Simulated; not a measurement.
Start of a relaxation of a (8,0) germanium nanotube:

```
CELL_PARAMETERS angstrom
     22.00000     0.00000     0.00000
      0.00000    22.00000     0.00000
      0.00000     0.00000     7.01481
ATOMIC_POSITIONS crystal
  Ge 0.71894 0.50000 0.66667
  Ge 0.73083 0.59561 0.83333
  Ge 0.74985 0.50000 0.33333
  Ge 0.65481 0.65481 0.66667
  Ge 0.59561 0.73083 0.83333
  Ge 0.70227 0.58378 0.16667
  Ge 0.67667 0.67667 0.33333
  Ge 0.50000 0.71894 0.66667
  Ge 0.40439 0.73083 0.83333
  Ge 0.58378 0.70227 0.16667
  Ge 0.50000 0.74985 0.33333
  Ge 0.34519 0.65481 0.66667
  Ge 0.26917 0.59561 0.83333
  Ge 0.41622 0.70227 0.16667
  Ge 0.32333 0.67667 0.33333
  Ge 0.28106 0.50000 0.66667
  Ge 0.26917 0.40439 0.83333
  Ge 0.29773 0.58378 0.16667
  Ge 0.25015 0.50000 0.33333
  Ge 0.34519 0.34519 0.66667
  Ge 0.40439 0.26917 0.83333
  Ge 0.29773 0.41622 0.16667
  Ge 0.32333 0.32333 0.33333
  Ge 0.50000 0.28106 0.66667
  Ge 0.59561 0.26917 0.83333
  Ge 0.41622 0.29773 0.16667
  Ge 0.50000 0.25015 0.33333
  Ge 0.65481 0.34519 0.66667
  Ge 0.73083 0.40439 0.83333
  Ge 0.58378 0.29773 0.16667
  Ge 0.67667 0.32333 0.33333
  Ge 0.70227 0.41622 0.16667
```

Method: PBE (plane waves to 420 eV, PAW). Mesh 1×1×12. No spin polarisation. Periodic along z alone, with about 11 Å of vacuum beside it. A hypothetical model, rolled from the flat sheet. Values not marked SOC lack spin–orbit coupling. Fermi–Dirac width 0.05 eV. Atoms and the period are free.

Problem. What does it relax into, and how much energy is released?

Solution. The free energy falls by 0.106 eV a period.

```
CELL_PARAMETERS angstrom
     22.00000     0.00000     0.00000
      0.00000    22.00000     0.00000
      0.00000     0.00000     7.00012
ATOMIC_POSITIONS crystal
  Ge 0.71904 0.50000 0.66666
  Ge 0.73323 0.59661 0.83334
  Ge 0.75244 0.50000 0.33334
  Ge 0.65488 0.65488 0.66666
  Ge 0.59661 0.73323 0.83334
  Ge 0.70236 0.58382 0.16666
  Ge 0.67850 0.67850 0.33334
  Ge 0.50000 0.71904 0.66666
  Ge 0.40339 0.73323 0.83334
  Ge 0.58382 0.70236 0.16666
  Ge 0.50000 0.75244 0.33334
  Ge 0.34512 0.65488 0.66666
  Ge 0.26677 0.59661 0.83334
  Ge 0.41618 0.70236 0.16666
  Ge 0.32150 0.67850 0.33334
  Ge 0.28096 0.50000 0.66666
  Ge 0.26677 0.40339 0.83334
  Ge 0.29764 0.58382 0.16666
  Ge 0.24756 0.50000 0.33334
  Ge 0.34512 0.34512 0.66666
  Ge 0.40339 0.26677 0.83334
  Ge 0.29764 0.41618 0.16666
  Ge 0.32150 0.32150 0.33334
  Ge 0.50000 0.28096 0.66666
  Ge 0.59661 0.26677 0.83334
  Ge 0.41618 0.29764 0.16666
  Ge 0.50000 0.24756 0.33334
  Ge 0.65488 0.34512 0.66666
  Ge 0.73323 0.40339 0.83334
  Ge 0.58382 0.29764 0.16666
  Ge 0.67850 0.32150 0.33334
  Ge 0.70236 0.41618 0.16666
```
